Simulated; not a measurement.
The reference is CdSe in the zinc blende structure (space group F-43m, No. 216; a = 6.196 Å).

All numbers come from PBE (PAW, no SOC), earlier PAW set.

Base values:

The electron mass comes out as 0.052 mₑ (at Γ), the band gap is 0.49 eV and the pressure is -0.1 kbar. The width of the top valence band is 1.98 eV.

The change: the cell is scaled by 0.9685 in all directions; the atoms relax in the strained cell.

### Question
Predict the new electron mass.

### Answer
The electron mass (principal values) becomes 0.066 mₑ (at Γ) (base: 0.052 mₑ (at Γ)).

### Question
What happens to the band gap?

### Answer
The band gap goes up by 0.20 eV, from 0.49 eV to 0.69 eV.

### Question
How does this affect the pressure?

### Answer
The pressure increases by 53.8 kbar to 53.7 kbar.

### Question
What does the calculation give for the width of the top valence band after the change?

### Answer
The width of the top valence band rises by 0.40 eV, from 1.98 eV to 2.38 eV.

Effective masses come from finite differences of ±0.01 Å⁻¹. One number stands for values within 4 % of each other. Gaps are Kohn–Sham eigenvalue differences; semilocal functionals usually give less than the measured gap. Whether these cells are dynamically stable was not tested.
